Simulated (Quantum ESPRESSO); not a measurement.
Quantum ESPRESSO run on Li₃N (P6/mmm, 4 atoms in the cell): self-consistent single point.

Level of theory: PBE, SSSP 1.1.2 efficiency (PBE) pseudopotentials (plane waves; Quantum ESPRESSO).

```
CELL_PARAMETERS angstrom
      3.68914     0.00000     0.00000
     -1.84457     3.19489     0.00000
      0.00000     0.00000     3.93944
ATOMIC_POSITIONS crystal
  Li 0.00000 0.00000 0.50000
  Li 0.33333 0.66667 0.00000
  Li 0.66667 0.33333 0.00000
  N  0.00000 0.00000 0.00000
```

Reference input (self-consistent single point, DFT, PBE, plane waves, SSSP 1.1.2 efficiency (PBE) pseudopotentials): ecutwfc = 45 Ry; ecutrho = 360 Ry; occupations = smearing; smearing = gauss; degauss = 0.000734986 Ry; potentials = {Li: li_pbe_v1.4.uspp.F.UPF, N: N.pbe-n-radius_5.UPF}; K_POINTS = automatic 8 8 7 0 0 0; conv_thr = 1e-10 Ry. This run's input differs from it in these lines:

```diff
@@ -33,3 +33,3 @@
 K_POINTS {automatic}
-8 8 7  0 0 0
+5 5 4  0 0 0
```

The program printed (abridged):

```
     Self-consistent Calculation

     iteration #  1     ecut=    45.00 Ry     beta= 0.70

---- Real-time Memory Report at c_bands before calling an iterative solver
            82 MiB given to the printing process from OS
            45 MiB allocation reported by mallinfo(arena+hblkhd)
------------------

     total energy              =     -63.63955265 Ry
     estimated scf accuracy    <       0.29736474 Ry

     iteration #  2     ecut=    45.00 Ry     beta= 0.70

---- Real-time Memory Report at c_bands before calling an iterative solver
            91 MiB given to the printing process from OS
   [... lines left out ...]

---- Real-time Memory Report at c_bands before calling an iterative solver
            95 MiB given to the printing process from OS
            61 MiB allocation reported by mallinfo(arena+hblkhd)
------------------

     total energy              =     -63.71874993 Ry
     estimated scf accuracy    <          4.5E-10 Ry

     iteration # 12     ecut=    45.00 Ry     beta= 0.70

---- Real-time Memory Report at c_bands before calling an iterative solver
            95 MiB given to the printing process from OS
            61 MiB allocation reported by mallinfo(arena+hblkhd)
------------------
     End of self-consistent calculation

     the Fermi energy is     2.3915 ev

!    total energy              =     -63.71874993 Ry
     estimated scf accuracy    <          7.9E-12 Ry
     smearing contrib. (-TS)   =      -0.00000000 Ry
     internal energy E=F+TS    =     -63.71874993 Ry

     convergence has been achieved in  12 iterations

     Forces acting on atoms (cartesian axes, Ry/au):

     atom    1 type  1   force =     0.00000000    0.00000000   -0.00000000
   [... zero for the other atoms too ...]

     Total force =     0.000000     Total SCF correction =     0.000000

          total   stress  (Ry/bohr**3)                   (kbar)     P=      -23.93
  -0.00015307   0.00000000   0.00000000          -22.52        0.00        0.00
   0.00000000  -0.00015307   0.00000000            0.00      -22.52        0.00
   0.00000000   0.00000000  -0.00018193            0.00        0.00      -26.76

   JOB DONE.
```

The run converged in 12 iterations. Against the reference run the free energy is nearly the same (within 1 meV/atom), the pressure stays at -2.39 GPa and the gap on the mesh goes from 0.935 to 0.921 eV.

The starting cell comes from a database of computed structures (which also holds hypothetical and non-ambient phases and stackings), without a prior relaxation at this level. Its lattice was rescaled by a random factor within 2.5 % of one.
